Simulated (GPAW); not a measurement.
GPAW 25.7.0, DFT, PBE, plane waves, PAW datasets of gpaw-data 1.0.1: Sc4C3 (from the phase in space group 220, mp-15661) (C6Sc8), 14 atoms. Basis and mesh were picked for this test and aren't claimed converged.

| Item | Value |
|---|---|
| cell | 6.25, 6.25, 6.25 Å; 109.5, 109.5, 109.5° |
| task | scf |
| mode.name | pw |
| mode.ecut | 500 eV |
| xc | PBE |
| k mesh | 4×4×4 |
| kpts.gamma | true |
| occupations.name | fermi-dirac |
| occupations.width | 0.02 eV |
| convergence.density (electrons an electron) | 1e-05 |
| maxiter | 150 |
| parallel.kpt | 2 |
| parallel.band | 1 |
| parallel.domain | 1 |
| parallel.sl_auto | false |
| parallel.augment_grids | true |
| mixer.backend | pulay (default) |
| mixer.method | separate (default) |
| mixer.beta | 0.05 (default) |
| mixer.nmaxold | 5 (default) |
| mixer.weight | 50 (default) |
| convergence.eigenstates (eV² an electron) | 4e-08 (default) |
| convergence.energy (eV an electron) | 0.0005 (default) |
| k-points after symmetry (base settings) | 14 |
| bands (base settings) | 72 |
| electrons (base settings) | 112 |
| plane waves (base settings) | 4874 |
| coarse grid (base settings) | 35*35*35 |
| symmetry operations (base settings) | 3 |

One run each.

All on 2 ranks. Base settings, kept where nothing else is said: eigensolver.name = dav (default), eigensolver.niter = 2 (default) (eigensolver.blocksize, basis not set). The settings tried:
- eigensolver.name = cg, eigensolver.niter = 4
- eigensolver.name = rmm-diis, eigensolver.niter = 5
- the base settings
- basis = sz(dzp)
- eigensolver.name = rmm-diis, eigensolver.niter = 3 (default), eigensolver.blocksize = 32

Which settings need the fewest SCF iterations, which the most, and do any fail to converge?

Fewest SCF iterations among the runs that finished: the base settings (33). Most among those that reach the base run's result: eigensolver.name = rmm-diis, eigensolver.niter = 3 (default), eigensolver.blocksize = 32 (71). No count from: eigensolver.name = cg, eigensolver.niter = 4 (unfinished when stopped at the time that we allowed, after 23 SCF iterations, so it could still have needed fewer than the base settings). All the others converged.

```tsv
setting	SCF iterations	end
the base settings	33	converged
eigensolver.name = rmm-diis, eigensolver.niter = 5	44	converged
basis = sz(dzp)	50	converged
eigensolver.name = rmm-diis, eigensolver.niter = 3 (default), eigensolver.blocksize = 32	71	converged
```

An iteration's cost differs between solvers, so these counts don't give the time. 7 planned settings were not run, for want of time.
